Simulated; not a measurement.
**TlBiS2, pressure series**

The parent structure is TlBiS2 (space group R-3m, No. 166; a = 4.1572 Å, c = 22.3342 Å (hexagonal axes)).

Cell and atoms are relaxed at each pressure.

Computed with PBE (plane waves to 420 eV, PAW, no SOC).

```tsv
variant	band gap	lattice parameter a
base	0.50 eV	4.157 Å
pressure −2 GPa	0.68 eV	4.225 Å
pressure −1 GPa	(withheld)	(withheld)
pressure 0.9 GPa	0.42 eV	4.132 Å
pressure 2.1 GPa	0.33 eV	4.101 Å
pressure 4.5 GPa	0.14 eV	4.049 Å
pressure 9 GPa	zero	3.972 Å
pressure 15 GPa	zero	3.890 Å
pressure 22.5 GPa	zero	3.759 Å
pressure 30 GPa	zero	3.516 Å
```

### Question
Complete the table.

### Answer

- pressure −1 GPa, band gap: 0.59 eV
- pressure −1 GPa, lattice parameter a: 4.189 Å

The mesh was chosen for an insulator and is coarse for the gapless case. Spin-orbit coupling, missing from the scalar runs, can matter with Bi and Tl. Load acts through the strain it causes; cell and atoms are relaxed under it. Whether these cells are dynamically stable was not tested. Competing high-pressure phases were not computed. The final runs are not spin-polarised. Gaps under 0.05 eV, about the width of the smearing, are given as zero. The zero or small gap of TlBiS2 under pressure 4.5 GPa, TlBiS2 under pressure 9 GPa, TlBiS2 under pressure 15 GPa and TlBiS2 under pressure 22.5 GPa can change with the level of theory.

The program is a quantum-chemistry and plane-wave code.
